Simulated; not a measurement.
```
Ir
1.0
    2.73914     0.00000     0.00000
   -1.36957     2.37217     0.00000
    0.00000     0.00000    40.25481
Ir
18
Direct
  0.00000   0.00000   0.00030
  0.66667   0.33333   0.05572
  0.33333   0.66667   0.11107
  0.00000   0.00000   0.16671
  0.66667   0.33333   0.22206
  0.33333   0.66667   0.27748
  0.66667   0.33333   0.33363
  0.33333   0.66667   0.38905
  0.00000   0.00000   0.44440
  0.66667   0.33333   0.50004
  0.33333   0.66667   0.55539
  0.00000   0.00000   0.61081
  0.33333   0.66667   0.66696
  0.00000   0.00000   0.72239
  0.66667   0.33333   0.77773
  0.33333   0.66667   0.83338
  0.00000   0.00000   0.88872
  0.66667   0.33333   0.94415
```

These are PBE (plane waves to 420 eV, PAW) values and carry that method's errors. Spin–orbit coupling is left out. Its k-point mesh 27×27×3, Fermi–Dirac width 0.1 eV.

Task: Which polytype is this, and how does it compare with the cubic form?

Result: Ir 18R (hcccch), stacking ACBACBCBACBABACBAC, hexagonality 33 %, space group R-3m (a stacking that need not occur in nature); +25 meV/atom against 3C, layer spacing over a = 0.8165 (ideal 0.8165).
